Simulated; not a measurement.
GaP under load (space group R3m), HSE06, rigid bands. Condition of this run: biaxial stress in (111) of -5.6 GPa (compression positive) (the target of the relaxation). Band gap 1.71 eV, N_c = 4.41e18 cm⁻³ and N_v = 7.40e18 cm⁻³ at 300 K, conductivity masses, averaged over directions though strongly anisotropic here, of 0.200 mₑ (electrons) and 0.314 mₑ (holes). Take k_BT = 0.02585 eV.

Q: Find the intrinsic carrier density and the intrinsic Fermi level.

A: n_i = √(N_c N_v) exp(−E_g/2k_BT) = 5.71e18 × exp(−33.07) = 2.5e4 cm⁻³. The level lies (k_BT/2) ln(N_v/N_c) = 7 meV from mid-gap (positive towards the conduction band). Each 0.1 eV added to the gap lowers n_i by a factor of 6.9.

Q: What built-in voltage has an abrupt junction with N_A = 1e16 and N_D = 1e17 cm⁻³, all dopants ionised?

A: V_bi = E_g/e − (k_BT/e) ln(N_c N_v/(N_A N_D)) = 1.71 − 0.02585 × 10.39 = 1.44 V, for the computed gap.

Rigid bands with the computed gap; masses take one relaxation time for all states. Spin-orbit coupling is left out; where it splits the top of the valence band, N_v and the p-type Seebeck coefficient come out somewhat high without it. Geometry: cell and atoms relaxed with PBEsol.
